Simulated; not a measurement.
The reference is NaNbO₃ in the cubic perovskite structure (space group Pm-3m, No. 221; a model cell).

```yaml
crystal:
  lattice:
    - [3.94835, 0.00000, 0.00000]
    - [0.00000, 3.94835, 0.00000]
    - [0.00000, 0.00000, 3.94835]
  atoms:
    - { symbol: Na, position: [0.00000, 0.00000, 0.00000] }
    - { symbol: Nb, position: [0.50000, 0.50000, 0.50000] }
    - { symbol: O, position: [0.00000, 0.50000, 0.50000] }
    - { symbol: O, position: [0.50000, 0.50000, 0.00000] }
    - { symbol: O, position: [0.50000, 0.00000, 0.50000] }
```

Cartesian axes are those of the cell as printed.

Calculations: Kohn–Sham DFT with the r2SCAN functional, run with PAW and 500 eV plane waves, spin-orbit coupling left out.

Strains are applied to the cell and any free atomic positions relax; under biaxial strain the out-of-plane vector relaxes too.

One change was made to it. Results:

The band gap rises by 0.04 eV (2.09 eV → 2.13 eV); the energy increases by 4.8 meV/atom; the pressure (mean of the normal stresses, compression positive) goes from zero to 3.85 GPa.

**Question.** Which of these changes matches the shifts?
A) biaxial strain −1.10 %, plane normal [001], relaxed out of plane
B) biaxial strain −2.18 %, plane normal [001], relaxed out of plane
C) biaxial strain −1.73 %, plane normal [001], relaxed out of plane
D) isotropic strain −1.06 %
E) uniaxial strain ε_zz = −2.16 %

**Answer.** A, biaxial strain −1.10 %, plane normal [001], relaxed out of plane. For comparison, the energy relative to the base in the other runs: biaxial strain −1.73 %, plane normal [001], relaxed out of plane gives +12 meV/atom; biaxial strain −2.18 %, plane normal [001], relaxed out of plane gives +19 meV/atom; uniaxial strain ε_zz = −2.16 % gives +8.6 meV/atom; isotropic strain −1.06 % gives +8.0 meV/atom.

No phonon test of stability was made. Many cubic perovskites are stable only at high temperature; tilts and polar distortions were not tested.
